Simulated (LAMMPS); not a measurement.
Quenches with several potentials: a melt of Cu (fcc), cooled from 2040 K to 300 K at 3e+12 K/s, at zero pressure.

Potentials compared:
- EAM-type AlCu.adp: classical MD, pair style adp, file AlCu.adp (LAMMPS); Apostol and Mishin, Phys Rev B 83, 054116 (2011)
- EAM-type AlCu.eam.alloy: classical MD, pair style eam/alloy, file AlCu.eam.alloy (LAMMPS); Cai and Ye, Phys Rev B, 54, 8398-8410 (1996)
- EAM-type CuNi.eam.alloy: classical MD, pair style eam/alloy, file CuNi.eam.alloy (LAMMPS); Onat and Durukanoglu, J Phys Cond Matt, 26, 035404 (2014)
- EAM-type CuZr_mm.eam.fs: classical MD, pair style eam/fs, file CuZr_mm.eam.fs (LAMMPS)
- EAM-type Cu_mishin1.eam.alloy: classical MD, pair style eam/alloy, file Cu_mishin1.eam.alloy (LAMMPS); Mishin, Phys Rev B, 63, 224106 (2001)
- EAM-type Cu_zhou.eam.alloy: classical MD, pair style eam/alloy, file Cu_zhou.eam.alloy (LAMMPS); Zhou et al, Acta Mater, 49, 4005 (2001)
- EAM-type smf7: classical MD, pair style eam, the elements' _smf7.eam files (smf7) (LAMMPS); Foiles, Phys Rev B 32, 7685 (1985)
- EAM-type universal-3 set of Foiles, Baskes and Daw: classical MD, pair style eam, the elements' _u3.eam files (universal-3 set of Foiles, Baskes and Daw) (LAMMPS); Foiles et al, Phys Rev B, 33, 7983 (1986)
- MEAM AlSiMgCuFe.meam: classical MD, pair style meam, file AlSiMgCuFe.meam (LAMMPS); Jelinek, Groh, Horstemeyer, Houze, Kim, Wagner, Moitra and Baskes, Phys Rev B, 85, 245102 (2012)
- MEAM library.meam-Cu: classical MD, pair style meam, file library.meam (library.meam-Cu) (LAMMPS); Baskes, Phys Rev B, 46, 2727-2742 (1992)

```tsv
potential	state	density	coordination number	most common Cu-Cu-Cu angle	energy above the crystal	rough cost (ms per atom and simulated ps)
EAM-type AlCu.adp	crystallised	8.74 g/cm³ (one sample)	12.0 (counted to 3.10 Å)	at the 3° bin centred on 58.5°, after smoothing over three bins (mean of all 97°)	0.031 eV/atom	3 to 10
EAM-type AlCu.eam.alloy	crystallised	8.72 g/cm³ (one sample)	13.8 (counted to 3.46 Å)	at the 3° bin centred on 55.5°, after smoothing over three bins (mean of all 96°)	-	0.3 to 1
EAM-type CuNi.eam.alloy	crystallised	8.71 g/cm³ (one sample)	12.0 (counted to 3.14 Å)	at the 3° bin centred on 58.5°, after smoothing over three bins (mean of all 97°)	0.020 eV/atom	0.3 to 1
EAM-type CuZr_mm.eam.fs	glass	8.47 g/cm³ (one sample)	13.2 (counted to 3.42 Å)	at the 3° bin centred on 58.5°, after smoothing over three bins (mean of all 96°)	0.087 eV/atom	1 to 3
EAM-type Cu_mishin1.eam.alloy	crystallised	8.76 g/cm³ (one sample)	12.1 (counted to 3.14 Å)	at the 3° bin centred on 58.5°, after smoothing over three bins (mean of all 97°)	0.021 eV/atom	1 to 3
EAM-type Cu_zhou.eam.alloy	crystallised	8.79 g/cm³ (one sample)	11.9 (counted to 3.10 Å)	at the 3° bin centred on 58.5°, after smoothing over three bins (mean of all 98°)	0.019 eV/atom	1 to 3
EAM-type smf7	crystallised	8.71 g/cm³ (one sample)	12.3 (counted to 3.14 Å)	at the 3° bin centred on 58.5°, after smoothing over three bins (mean of all 97°)	-	0.3 to 1
EAM-type universal-3 set of Foiles, Baskes and Daw	crystallised	8.76 g/cm³ (one sample)	12.1 (counted to 3.10 Å)	at the 3° bin centred on 58.5°, after smoothing over three bins (mean of all 97°)	0.021 eV/atom	1 to 3
MEAM AlSiMgCuFe.meam	crystallised	8.70 g/cm³ (one sample)	12.0 (counted to 3.14 Å)	at the 3° bin centred on 58.5°, after smoothing over three bins (mean of all 97°)	0.037 eV/atom	10 to 30
MEAM library.meam-Cu	glass	8.65 g/cm³ (one sample)	10.2 (counted to 2.90 Å)	at the 3° bin centred on 58.5°, after smoothing over three bins (mean of all 98°)	0.100 eV/atom	3 to 10
```

Costs are rough: whole-run CPU time with set-up and analysis, from shared machines, in bands a factor of about three wide.

Caution (rows EAM-type AlCu.adp; EAM-type AlCu.eam.alloy; EAM-type CuNi.eam.alloy; EAM-type Cu_mishin1.eam.alloy; EAM-type Cu_zhou.eam.alloy; EAM-type smf7; EAM-type universal-3 set of Foiles, Baskes and Daw; MEAM AlSiMgCuFe.meam): the cell keeps the atom count and shape of the starting crystal, which eases freezing.

With EAM-type AlCu.eam.alloy the melt froze into a mostly bcc-like crystal, not fcc: most atoms have 14 neighbours within 3.46 Å (the first two shells of bcc, 8 + 6).

Caution: the potential MEAM library.meam-Cu is a first-neighbour MEAM set with a 4 Å cutoff, used here without a parameter file and away from the static properties it was fitted to.
